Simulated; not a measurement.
## Zr, response to strain

Consider Zr in the hcp (Mg type) structure (space group P6_3/mmc, No. 194; a = 3.2304 Å, c = 5.1788 Å; relaxed with 0.1 eV smearing). Axes: x lies along a and z along c of the hexagonal cell.

Strains are applied to the cell and any free atomic positions relax.

The values are results of plane-wave PAW DFT at the PBE level (unnamed code 420 eV), no SOC, not measurements.

Candidates:
(a) uniaxial strain ε_zz = +1.50 %
(b) uniaxial strain ε_zz = +1.00 %
(c) uniaxial strain ε_zz = −0.50 %
(d) uniaxial strain ε_zz = +3.00 %

Notes on the quantities. energy relative to the base: free energy F.

Task: Order them by energy relative to the base, highest first.

Result: (d) uniaxial strain ε_zz = +3.00 % (+10 meV/atom), (a) uniaxial strain ε_zz = +1.50 % (+2.6 meV/atom), (b) uniaxial strain ε_zz = +1.00 % (+1.2 meV/atom), (c) uniaxial strain ε_zz = −0.50 % (+0.3 meV/atom)

Stability against distortions was not tested. All final runs are without spin polarisation.
